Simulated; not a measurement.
Starting geometry of a relaxation of a model of amorphous Ti₂₄Si₂₄O₃, as a machine-learned potential (CHGNet) left it. It is a model cell: composition and starting density were chosen by hand, and all elements were melted together. Formal charges leave 186 electrons over.

```
CELL_PARAMETERS angstrom
      9.12320     0.00000     0.00000
      0.00000     9.12320     0.00000
      0.00000     0.00000     9.12320
ATOMIC_POSITIONS crystal
  Ti 0.61077 0.59360 0.70932
  Ti 0.91549 0.57887 0.07937
  Ti 0.86278 0.35360 0.85686
  Ti 0.77526 0.07901 0.96658
  Ti 0.07671 0.04583 0.93622
  Ti 0.25067 0.21174 0.20005
  Ti 0.64715 0.62371 0.25446
  Ti 0.21025 0.34368 0.90705
  Ti 0.33554 0.52683 0.37955
  Ti 0.73701 0.31682 0.19012
  Ti 0.98217 0.07965 0.27739
  Ti 0.99260 0.43905 0.35467
  Ti 0.07233 0.82066 0.70743
  Ti 0.31693 0.13016 0.69631
  Ti 0.14400 0.77671 0.18719
  Ti 0.48068 0.21713 0.39938
  Ti 0.99316 0.17417 0.62722
  Ti 0.20211 0.97836 0.46890
  Ti 0.40435 0.91491 0.23436
  Ti 0.53708 0.28867 0.88093
  Ti 0.34058 0.81947 0.88765
  Ti 0.69393 0.95799 0.29941
  Ti 0.11758 0.48497 0.64942
  Ti 0.63802 0.78805 0.98390
  Si 0.20200 0.27435 0.46765
  Si 0.13623 0.62439 0.90901
  Si 0.76947 0.85194 0.73059
  Si 0.32610 0.67970 0.63792
  Si 0.89126 0.73130 0.32879
  Si 0.40708 0.54141 0.89161
  Si 0.51846 0.74044 0.46372
  Si 0.88622 0.62400 0.79582
  Si 0.40404 0.39026 0.63777
  Si 0.62058 0.44263 0.46081
  Si 0.66635 0.51054 0.98696
  Si 0.12124 0.69664 0.46011
  Si 0.54340 0.13205 0.13225
  Si 0.48999 0.98212 0.52615
  Si 0.46563 0.39890 0.15449
  Si 0.84336 0.43293 0.59589
  Si 0.77789 0.20582 0.44480
  Si 0.89097 0.93644 0.50618
  Si 0.40219 0.66847 0.12486
  Si 0.34692 0.09040 0.96811
  Si 0.99690 0.28702 0.09420
  Si 0.55310 0.00011 0.79554
  Si 0.17979 0.49137 0.14502
  Si 0.89100 0.86953 0.09781
  O  0.13656 0.01817 0.70145
  O  0.90957 0.14451 0.81465
  O  0.19517 0.98604 0.25413
```

Level of theory: PBE, scalar-relativistic without spin-orbit coupling (plane waves to 420 eV, PAW). Sampling: one k-point at (1/4, 1/4, 1/4); Fermi-Dirac width 0.1 eV; no spin polarisation. One k-point is coarse where levels lie close to the Fermi energy, as here: forces can move by some tenths of an eV/Å on a denser mesh. The cell may change its volume, not its shape.

Neighbours within Ti-Ti 3.12 Å, Ti-Si 2.78 Å, Ti-O 2.49 Å, Si-Si 2.60 Å, Si-O 2.12 Å, O-O 1.58 Å count as bonded. Two cations that share two anions don't count as bonded, nor two that share one unless they lie closer than Ti-Ti 3.04 Å, Ti-Si 2.71 Å, Si-Si 2.38 Å.

Task: What does the relaxation do?

Result: The energy falls by 45 meV/atom in 43 steps, and the largest force component goes from 1.31 to 0.016 eV/Å. The run converged. The volume changes by +1.8 %, to 773.2 Å³ (the energy change holds a step of up to some meV/atom where a fresh plane-wave basis is taken at the new cell). Stress components of up to 1.4 GPa stay. Mean coordination at one set of cut-offs (metal atoms count anions alone where O, N, F or Cl are present): Ti 0.58 to 0.62, Si 7.17 to 6.33, O 4.67 to 5.00.

Task: Which 12 atoms move most, and how (Å, apart from the cell's own change and a common shift)?

Result: 
```json
[
 {"atom": "Si43", "dx": "0.63", "dy": "1.52", "dz": "-0.47"},
 {"atom": "Si27", "dx": "-0.69", "dy": "-0.20", "dz": "-0.74"},
 {"atom": "Ti15", "dx": "0.32", "dy": "0.57", "dz": "-0.62"},
 {"atom": "Si28", "dx": "0.16", "dy": "0.49", "dz": "-0.62"},
 {"atom": "Ti13", "dx": "-0.51", "dy": "-0.12", "dz": "0.59"},
 {"atom": "Ti19", "dx": "-0.05", "dy": "-0.06", "dz": "0.78"},
 {"atom": "Ti24", "dx": "0.38", "dy": "-0.14", "dz": "-0.65"},
 {"atom": "Ti21", "dx": "-0.15", "dy": "0.25", "dz": "-0.59"},
 {"atom": "Si31", "dx": "0.58", "dy": "-0.21", "dz": "-0.21"},
 {"atom": "Si34", "dx": "0.35", "dy": "0.15", "dz": "-0.51"},
 {"atom": "Ti7", "dx": "0.08", "dy": "0.13", "dz": "-0.59"},
 {"atom": "Ti18", "dx": "-0.23", "dy": "-0.22", "dz": "0.45"}
]
```
